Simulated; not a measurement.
**WGe in the rock salt structure (space group Fm-3m, No. 225; a hypothetical phase, not in the database extracts checked)**

```
WGe
1.0
    0.00000     2.57811     2.57811
    2.57811     0.00000     2.57811
    2.57811     2.57811     0.00000
Ge W
1 1
Direct
  0.00000   0.00000   0.00000
  0.50000   0.50000   0.50000
```

Computed with DFT with PBE, PAW potentials and a 420 eV plane-wave cutoff, no spin-orbit coupling, earlier PAW set. Settings: 16×16×16 k-points, 0.05 eV Fermi–Dirac smearing.

The volume per atom comes out as 17.14 Å³ and the density is 12.43 g/cm³. The band gap is zero. The total energy comes out as -7339.579 eV/atom (σ→0; compares only within this code and set-up).

Stability against distortions was not tested. All final runs are without spin polarisation. Magnetic states were not tried.
